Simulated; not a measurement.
## A computed series for PbO2: pressure series

Start from PbO2 in the rutile structure (space group P4_2/mnm, No. 136).

```
CELL_PARAMETERS angstrom
      5.08163     0.00000     0.00000
      0.00000     5.08163     0.00000
      0.00000     0.00000     3.44362
ATOMIC_POSITIONS crystal
  Pb 0.00000 0.00000 0.00000
  Pb 0.50000 0.50000 0.50000
  O  0.30796 0.30796 0.00000
  O  0.69204 0.69204 0.00000
  O  0.19204 0.80796 0.50000
  O  0.80796 0.19204 0.50000
```

Cell and atoms are relaxed at each pressure.

Method: PBE, scalar-relativistic without spin-orbit coupling.

```
pressure (GPa)  volume per atom (Å³/atom)
--------------  -------------------------
-2                                 15.118
-1                                 14.963
0                                  14.821
0.3                                     ?
1.5                                14.622
3                                  14.441
5                                  14.220
7.5                                13.971
10                                 13.745
```

Fit the third-order Birch–Murnaghan form P(V) = (3B₀/2)[(V₀/V)^(7/3) − (V₀/V)^(5/3)]·[1 + (3/4)(B₀′ − 4)((V₀/V)^(2/3) − 1)] (squares taken in P) to the rows shown and predict the withheld row.

Least squares on the printed values gives V₀ = 14.821 Å³/atom, B₀ = 107 GPa, B₀′ = 5.7; this predicts 14.780 Å³/atom, and the run gives 14.779 Å³/atom, in agreement.

Load acts through the strain it causes; cell and atoms are relaxed under it. Whether these cells are dynamically stable was not tested. No other phases were tried under pressure. The final runs are not spin-polarised.
